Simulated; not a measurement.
```xyz
18
Lattice="3.8464 0.0000 0.0000 -1.9232 3.3311 0.0000 0.0000 0.0000 28.3452" Properties=species:S:1:pos:R:3 pbc="T T T"
Zn     0.0000     0.0000     0.0084
S      0.0000     0.0000     2.3690
Zn     0.0000     4.4414     3.1563
S      0.0000     4.4414     5.5132
Zn     0.0000     2.2207     6.2999
S      0.0000     2.2207     8.6573
Zn     0.0000     0.0000     9.4439
S      0.0000     0.0000    11.8011
Zn     0.0000     4.4414    12.5922
S      0.0000     4.4414    14.9532
Zn     0.0000     0.0000    15.7449
S      0.0000     0.0000    18.1053
Zn     0.0000     4.4414    18.8970
S      0.0000     4.4414    21.2574
Zn     0.0000     0.0000    22.0491
S      0.0000     0.0000    24.4096
Zn     0.0000     4.4414    25.2013
S      0.0000     4.4414    27.5617
```

The numbers are results of PBE (plane waves to 420 eV, PAW), not measurements. Scalar-relativistic, without spin–orbit coupling; PBE gaps are too small against experiment. Its k-point mesh 9×9×2, Fermi–Dirac width 0.01 eV.

Task: Which polytype is this, and how does it compare with the cubic form?

Result: ZnS 9H (hccchhhhh), stacking ACBACACAC, hexagonality 67 %, space group P3m1 (a stacking that need not occur in nature); +1.9 meV/atom against 3C, layer spacing over a = 0.8188 (ideal 0.8165).
